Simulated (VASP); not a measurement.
## NaF: transverse stress against strain

NaF (rock salt, Fm-3m, 12.913 Å³/atom and stress up to 0.03 GPa in the relaxed cell, cube axes along x, y and z) under a strain ε along a cube axis (axis z), the other axes held. PBE in VASP (plane waves, PAW), 600 eV, 12×12×12 Γ-centred mesh, Gaussian smearing 0.05 eV; ions are relaxed, or left where forces stay under 0.02 eV/Å, within the symmetry of each cell. Stress is positive for a compressed cell.

Here s stands for strain and y for stress xx.

| strain (%) | stress xx (GPa) |
|---|---|
| -3.00 | ? |
| -1.50 | 0.38 |
| -1.00 | 0.26 |
| -0.50 | 0.15 |
| 0.00 | 0.03 |
| 0.50 | -0.07 |
| 1.00 | -0.18 |
| 1.50 | -0.29 |

Question: Using a straight line, estimate the missing y at s = -3.00 from the other rows, showing the fit.

Answer: Means: s 0, y 0.040. About the means, the sum of products is -1.5550 and the sum of squares of s is 7.0000; the slope is their ratio. Least squares gives y = 0.040 - 0.2221·s. Residuals (row less fit): 0.007, -0.002, -0.001, -0.010, 0.001, 0.002, 0.003; standard error 0.006 (degrees of freedom: 5). The slope gives the elastic constant C12 = 22.2 ± 0.2 GPa (± standard error of the fit, which holds the terms cut off). At the withheld row, y = 0.040 - 0.2221 × (-3.0) = 0.706 GPa. The calculation gives 0.74 GPa, 0.034 GPa above the prediction (3.3 % of the range of y in the table). The row lies outside the fitted rows, so this is an extrapolation. The scatter of the fitted rows lies at the last printed digit.

A polynomial of degree 2 through the 12 other runs of the series gives 0.74 there, so most of the miss is curvature that the fit leaves out. Rows are the converged runs of the series near zero and its far end, less any whose ions stayed unrelaxed beside relaxed ones; series whose fitted rows scatter by over a few per cent of the range, as at a crossing or softening among them, aren't shown in this form. Most that stay on the fit to the last digits aren't either.
